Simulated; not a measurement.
The reference is an ordered model of ZnInGaO4 (space group R3m, No. 160), with Ga and Zn in separate layers. In the real crystal they share their sites at random.

```
CELL_PARAMETERS angstrom
      1.65738     0.95689     8.58370
     -1.65738     0.95689     8.58370
      0.00000    -1.91377     8.58370
ATOMIC_POSITIONS crystal
  In 0.99705 0.99705 0.99705
  Ga 0.21287 0.21287 0.21287
  Zn 0.78131 0.78131 0.78131
  O  0.13627 0.13627 0.13627
  O  0.87883 0.87883 0.87883
  O  0.28876 0.28876 0.28876
  O  0.70491 0.70491 0.70491
```

Cartesian axes are those of the cell as printed.

Levels (PAW): PBEsol (420 eV, no SOC); r2SCAN (500 eV, scalar-relativistic without spin-orbit coupling).

Its gap is 1.17 eV with PBEsol and 1.74 eV with r2SCAN.

Perturbation: the cell is stretched by 1.69 % along y with no lateral relaxation, atoms relaxed at fixed cell.

With PBEsol the gap becomes 1.10 eV.

If the r2SCAN correction stayed the same, what would the r2SCAN gap be, and what does the r2SCAN run give?

A rigid correction of +0.57 eV gives 1.67 eV. The r2SCAN run gives 1.66 eV, so the two effects roughly add.

Single points use the geometry relaxed with PBEsol. Only the stretched cell carries an imposed strain. Whether these cells are dynamically stable was not tested.
